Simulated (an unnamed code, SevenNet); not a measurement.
**Bulk modulus of α-phase Li₃N at several levels of theory**

No measured value is used here.

```tsv
level (code)	value (GPa)	cell (Å³/atom)
SevenNet-0	50.2	11.22
LDA (unnamed code)	60.9	10.29
PBE (unnamed code)	53.1	11.05
r²SCAN (unnamed code)	56.2	10.88
```

Each level is taken at its own relaxed cell. Cutoffs differ between the levels. The unnamed code's density-functional and Hartree–Fock values are scalar-relativistic unless marked +SOC, with PAW data made under PBE.

Machine-learned potentials (SevenNet-0) are trained on DFT data: a solid inside that data is no test of them.

The unnamed code is a quantum-chemistry and plane-wave program.
